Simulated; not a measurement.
For TaSi2 (model structure, from the AlB2 type, P6/mmm, No. 191), PBE (plane waves, PAW) gives:

* **equilibrium lattice constant a**: 4.399 Å
* **c axis length**: 2.654 Å
* **formation enthalpy**: 0.018 eV/atom

Question: What does PBE-D3(BJ) (PAW) give for the same quantities?

Answer: 
- lattice constant a: 4.340 Å (shrinks by 1.3 %)
- lattice parameter c: 2.628 Å (decreases by 1.0 %)
- formation enthalpy: -0.103 eV/atom (moves by -0.121 eV/atom)

Changes are worked out from the printed values.

Unless a cell is named, each level is at its own relaxed cell (PBE 14.83, PBE-D3(BJ) 14.29 Å³/atom).

Levels without +SOC leave out spin–orbit coupling, which shifts energies and cells of such heavy elements.

The program's density-functional and Hartree–Fock values are scalar-relativistic unless marked +SOC, with PAW data made under PBE.

A model structure was made by putting elements into a prototype or built by hand; it is no filed structure, need not be a known phase, and can be a saddle point held by its symmetry.
